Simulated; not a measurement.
Base system: BP in the zinc blende structure (space group F-43m, No. 216).

```
CELL_PARAMETERS angstrom
      0.00000     2.27418     2.27418
      2.27418     0.00000     2.27418
      2.27418     2.27418     0.00000
ATOMIC_POSITIONS crystal
  B  0.00000 0.00000 0.00000
  P  0.25000 0.25000 0.25000
```

Cartesian axes are those of the cell as printed.

Level of theory: PBE, PAW, 420 eV (scalar-relativistic without spin-orbit coupling).

For the base:

The pressure is 0.01 GPa. The shortest interatomic distance is 196.9 pm.

It is then changed as follows: the cell is compressed by 3.00 % along z with no lateral relaxation, atoms relaxed at fixed cell.

Task: What happens to the pressure?

Result: The pressure (mean of the normal stresses, compression positive) rises by 5.209 GPa to 5.21 GPa.

Task: Predict the new shortest interatomic distance.

Result: The shortest interatomic distance falls by 1.9 pm to 195.0 pm.

The cells carry an imposed strain or load. Stability against distortions was not tested.
